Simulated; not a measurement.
Consider Rb$_{2}$NaScI$_{6}$ (space group Fm-3m, No. 225; a = 11.796 Å; a cell from a computed database, its experimental status unchecked).

Level of theory: PBEsol, no SOC, earlier PAW set.

Before the change:

| Quantity | Result |
|---|---|
| Volume per atom | 41.03 Å³ |
| Width of the top valence band | 0.37 eV |

The change: every Na is replaced by Li; the structure is relaxed again.

Q: Predict the new volume per atom and width of the top valence band.

A: The volume per atom shrinks by 3.05 Å³ to 37.98 Å³; the width of the top valence band grows by 0.074 eV (0.37 eV → 0.45 eV).

Spin-orbit coupling, missing from the scalar runs, can matter with I. The levels and masses belong to the bands next to the band gap. Whether these cells are dynamically stable was not tested. As relaxed here, Rb2LiScI6 is a hypothetical phase, not in the database extracts checked. All final runs are without spin polarisation.
